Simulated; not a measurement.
Start of a relaxation of (GaP)6/(InP)6 zinc blende (001) superlattice on GaP +1.0%:

```yaml
crystal:
  lattice:
    - [3.93283, 0.00000, 0.00000]
    - [0.00000, 3.93283, 0.00000]
    - [0.00000, 0.00000, 35.09115]
  atoms:
    - { symbol: Ga, position: [0.00000, 0.00000, 0.00000] }
    - { symbol: P, position: [0.50000, 0.00000, 0.03894] }
    - { symbol: Ga, position: [0.50000, 0.50000, 0.07789] }
    - { symbol: P, position: [0.00000, 0.50000, 0.11683] }
    - { symbol: Ga, position: [0.00000, 0.00000, 0.15578] }
    - { symbol: P, position: [0.50000, 0.00000, 0.19472] }
    - { symbol: Ga, position: [0.50000, 0.50000, 0.23366] }
    - { symbol: P, position: [0.00000, 0.50000, 0.27261] }
    - { symbol: Ga, position: [0.00000, 0.00000, 0.31155] }
    - { symbol: P, position: [0.50000, 0.00000, 0.35050] }
    - { symbol: Ga, position: [0.50000, 0.50000, 0.38944] }
    - { symbol: P, position: [0.00000, 0.50000, 0.42839] }
    - { symbol: In, position: [0.00000, 0.00000, 0.47277] }
    - { symbol: P, position: [0.50000, 0.00000, 0.51716] }
    - { symbol: In, position: [0.50000, 0.50000, 0.56155] }
    - { symbol: P, position: [0.00000, 0.50000, 0.60594] }
    - { symbol: In, position: [0.00000, 0.00000, 0.65033] }
    - { symbol: P, position: [0.50000, 0.00000, 0.69472] }
    - { symbol: In, position: [0.50000, 0.50000, 0.73911] }
    - { symbol: P, position: [0.00000, 0.50000, 0.78350] }
    - { symbol: In, position: [0.00000, 0.00000, 0.82789] }
    - { symbol: P, position: [0.50000, 0.00000, 0.87228] }
    - { symbol: In, position: [0.50000, 0.50000, 0.91667] }
    - { symbol: P, position: [0.00000, 0.50000, 0.96106] }
```

These are PBE (plane waves to 420 eV, PAW) values and carry that method's errors. Scalar-relativistic, without spin–orbit coupling. Its k-point mesh 6×6×1, Fermi–Dirac width 0.01 eV.

Held fixed: cell quantities a, b, angles; free forces relaxed under 0.02 eV/Å.

Q: What does it relax into, and how much energy is released?

A: The energy falls by 0.057 eV, and the end has space group P-4m2, which the start had and the run cannot lower.

```yaml
crystal:
  lattice:
    - [3.93283, 0.00000, 0.00000]
    - [0.00000, 3.93283, 0.00000]
    - [0.00000, 0.00000, 35.44621]
  atoms:
    - { symbol: Ga, position: [0.00000, 0.00000, 0.00229] }
    - { symbol: P, position: [0.50000, 0.00000, 0.04082] }
    - { symbol: Ga, position: [0.50000, 0.50000, 0.07930] }
    - { symbol: P, position: [0.00000, 0.50000, 0.11778] }
    - { symbol: Ga, position: [0.00000, 0.00000, 0.15625] }
    - { symbol: P, position: [0.50000, 0.00000, 0.19472] }
    - { symbol: Ga, position: [0.50000, 0.50000, 0.23319] }
    - { symbol: P, position: [0.00000, 0.50000, 0.27166] }
    - { symbol: Ga, position: [0.00000, 0.00000, 0.31014] }
    - { symbol: P, position: [0.50000, 0.00000, 0.34862] }
    - { symbol: Ga, position: [0.50000, 0.50000, 0.38715] }
    - { symbol: P, position: [0.00000, 0.50000, 0.42526] }
    - { symbol: In, position: [0.00000, 0.00000, 0.47048] }
    - { symbol: P, position: [0.50000, 0.00000, 0.51528] }
    - { symbol: In, position: [0.50000, 0.50000, 0.56014] }
    - { symbol: P, position: [0.00000, 0.50000, 0.60500] }
    - { symbol: In, position: [0.00000, 0.00000, 0.64986] }
    - { symbol: P, position: [0.50000, 0.00000, 0.69472] }
    - { symbol: In, position: [0.50000, 0.50000, 0.73958] }
    - { symbol: P, position: [0.00000, 0.50000, 0.78445] }
    - { symbol: In, position: [0.00000, 0.00000, 0.82930] }
    - { symbol: P, position: [0.50000, 0.00000, 0.87416] }
    - { symbol: In, position: [0.50000, 0.50000, 0.91896] }
    - { symbol: P, position: [0.00000, 0.50000, 0.96418] }
```
